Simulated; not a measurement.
```
CELL_PARAMETERS angstrom
      4.06253    -0.00061    -0.04617
      0.00038     4.06367    -0.01472
      0.02859     1.95598    27.44146
ATOMIC_POSITIONS crystal
  As 0.98507 0.25597 0.13875
  As 0.66722 0.80386 0.03872
  As 0.00959 0.15947 0.34806
  As 0.50413 0.70770 0.24352
  As 0.02503 0.06438 0.55768
  As 0.51741 0.61074 0.45242
  Ga 0.00098 0.73168 0.19158
  Ga 0.47644 0.28232 0.08593
  Ga 0.01366 0.63516 0.40082
  Ga 0.50582 0.18350 0.29617
  Ga 0.52117 0.08534 0.50641
  Ba 0.05421 0.50590 0.66592
  O  0.53733 0.97299 0.67452
  Ba 0.05615 0.41981 0.81647
  Ti 0.56446 0.97144 0.73945
  O  0.03330 0.94052 0.74572
  O  0.54273 0.90281 0.82420
  O  0.53982 0.43394 0.74532
  Ba 0.07082 0.34023 0.96524
  Ti 0.57193 0.89392 0.89036
  O  0.03284 0.86400 0.89652
  O  0.51381 0.83110 0.97326
  O  0.54532 0.35639 0.89657
```

The first 11 atoms are the substrate (GaAs-zb), the rest the film (BaTiO3-t).

Level of theory: PBE (plane waves to 420 eV, PAW). Scalar-relativistic, without spin–orbit coupling; PBE gaps are too small against experiment. Its k-point mesh 6×6×1, Fermi–Dirac width 0.05 eV.

### Question
Describe the bonding at the interfaces and give the slope of the mean potential energy in the substrate.

### Answer
A periodic stack without vacuum, tetragonal BaTiO3 (1 0 0) on zinc-blende GaAs (0 0 1) (film strained to the substrate, faces as cut): substrate slab As6Ga5, film Ba3O7Ti2, surface cells [[1, 0], [1, 1]] and [[0, 1], [-1, 0]], film strained by -3.3 and +1.9 %, faces As/As and BaO/BaO as cut (like faces can put a slab off its formula).
The interface area comes out as 16.5 Å² and the period is 27.45 Å. The gaps between the outermost planes at the two interfaces is 2.97 and 1.80 Å and the As–Ba contacts across the interfaces within 1.22 times the sum of covalent radii is 6, mean 3.55 Å. The As–O contacts across the interfaces within 1.22 times the sum of covalent radii comes out as 1, mean 1.90 Å, the Ba–Ga contacts across the interfaces within 1.22 times the sum of covalent radii is 1, mean 3.68 Å and the spin-polarised check at this geometry is falls back to no moment. The slope of the mean potential energy in the substrate is +4.8 MV/cm × e.
